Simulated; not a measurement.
Phonon-limited transport in metals: Li (Im-3m) under several functionals (unnamed code without spin-orbit coupling). The PBE cell:

Space group Im-3m (No. 229); a = b = c = 3.4322 Å, α = β = γ = 90.00°

```tsv
atom	site	symmetry	x	y	z
Li	2a	m-3m	0.0000	0.0000	0.0000
```
(The calculation used a cell of 1 atom; values per cell refer to that cell.)

```
Functional  cell relaxed with  volume (Å³/atom)  resistivity at 300 K  electron-phonon coupling λ  logarithmic mean phonon energy
----------  -----------------  ----------------  --------------------  --------------------------  ------------------------------
LDA                       LDA             19.04            13.2 μΩ·cm                        0.57                        13.3 meV
PBE                       PBE             20.22            11.2 μΩ·cm                        0.47                        15.1 meV
```

Metals; harmonic phonons alone scatter; means over directions. Halving the electron mesh moves the resistivities and λ by up to 5 %, and the logarithmic mean phonon energy under LDA by more; q meshes are mostly untested. Spin-orbit coupling is left out.
